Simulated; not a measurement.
O on the N site (O_N) in beta Si3N4: one set of geometries, relaxed with PBE, evaluated (PAW, plane waves to 420 eV, 500 eV under r2SCAN) with PBE, r2SCAN.

Details: 84-site cell; 2×2×2 shifted k-points; start: the N(1,3-fold) site; charged states image-corrected; not converged in cell size; flagged in the runs: a host whose relaxation on this sampling wasn't shown to rest.

| quantity | PBE | r2SCAN |
|---|---|---|
| host gap (eV) | 4.25 | … |
| ε(+1/0) above the VBM (eV), not thermodynamic with PBE | 3.85 | … |
| ε(0/−1) above the VBM (eV), not thermodynamic with PBE | 3.24 | … |
| neutral formation energy against N2 molecule in a box, O2 molecule in a box (eV) | 0.94 | … |
| largest moment on one atom at charge 0 (μB) | 0.13 | … |

**Question.** Given the lower rungs, what does r2SCAN give?

**Answer.** 
- host gap (eV), r2SCAN: 4.90
- ε(+1/0) above the VBM (eV), r2SCAN: 4.07 (not thermodynamic with r2SCAN either)
- ε(0/−1) above the VBM (eV), r2SCAN: 3.88 (not thermodynamic with r2SCAN either: it lies below ε(+1/0), so the neutral state is never the lowest)
- neutral formation energy against N2 molecule in a box, O2 molecule in a box (eV), r2SCAN: 0.94
- largest moment on one atom at charge 0 (μB), r2SCAN: 0.14

The program is an electronic-structure code.
